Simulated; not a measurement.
## MgS/ZnSe zinc blende (001) superlattice Mg6Zn6S7Se5 on GaAs, with like interfaces (MgS held in this type, which need not be the stable form)

A (001) superlattice of 6 double layers of MgS and 6 of ZnSe (both in the zinc blende type), in-plane lattice that of GaAs; the last plane of ZnSe is replaced by that of MgS, so both interfaces are alike; the cell holds Mg6S7Zn6Se5 (MgS held in this type, which need not be the stable form). Offsets are the edge of ZnSe less that of MgS.

Values marked by level come from PBE (plane waves to 420 eV, PAW); HSE06 (plane waves to 420 eV, PAW). Geometries and values that name no level are of the first. Scalar-relativistic, without spin–orbit coupling; PBE gaps are too small against experiment. Its k-point mesh 6×6×1, Fermi–Dirac width 0.01 eV. HSE06 ran on meshes of its own (5×5×4); its edges and gaps are taken over the mesh and over extra points off it, mostly where PBE has its edges.

The period is 33.70 Å and the in-plane lattice vector comes out as 4.064 Å. The strain of bulk MgS held on this lattice, in plane and along the normal is +0.87 %, then -1.25 % and the PBE gap of the superlattice over the mesh and listed points off it is 1.57 eV. The valence offset, ZnSe less MgS (PBE) is +1.20 eV and the valence offset, ZnSe less MgS (HSE06 edges on the PBE line-up) comes out as +1.30 eV.

```
CELL_PARAMETERS angstrom
      4.06417     0.00000     0.00000
      0.00000     4.06417     0.00000
      0.00000     0.00000    33.70131
ATOMIC_POSITIONS crystal
  Mg 0.00000 0.00000 0.03997
  S  0.50000 0.00000 0.08167
  Mg 0.50000 0.50000 0.12341
  S  0.00000 0.50000 0.16515
  Mg 0.00000 0.00000 0.20689
  S  0.50000 0.00000 0.24863
  Mg 0.50000 0.50000 0.29037
  S  0.00000 0.50000 0.33211
  Mg 0.00000 0.00000 0.37386
  S  0.50000 0.00000 0.41560
  Mg 0.50000 0.50000 0.45729
  S  0.00000 0.50000 0.49891
  Zn 0.00000 0.00000 0.53682
  Se 0.50000 0.00000 0.57918
  Zn 0.50000 0.50000 0.62146
  Se 0.00000 0.50000 0.66386
  Zn 0.00000 0.00000 0.70624
  Se 0.50000 0.00000 0.74863
  Zn 0.50000 0.50000 0.79102
  Se 0.00000 0.50000 0.83341
  Zn 0.00000 0.00000 0.87581
  Se 0.50000 0.00000 0.91808
  Zn 0.50000 0.50000 0.96044
  S  0.00000 0.50000 0.99836
```
